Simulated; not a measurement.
The reference is Al in the fcc (Cu type) structure (space group Fm-3m, No. 225; a = 4.0143 Å).

Calculations: DFT with PBEsol, PAW potentials and a 420 eV plane-wave cutoff, no spin-orbit coupling.

For the base:

- Lattice parameter a = 4.014 Å

The change: Fe takes the place of Al on all its sites; the structure is relaxed again.

Tabulated Pauling electronegativity and covalent radius: Al 1.61, 1.21 Å; Fe 1.83, 1.32 Å.

### Question
What does the calculation give for the lattice parameter a after the change?

### Answer
The lattice parameter a drops by 0.609 Å (4.014 Å → 3.405 Å).

Whether these cells are dynamically stable was not tested. Seeded moments were not kept for Al → Fe. The final runs are not spin-polarised. This is not the structure that Fe has at room temperature and ambient pressure.
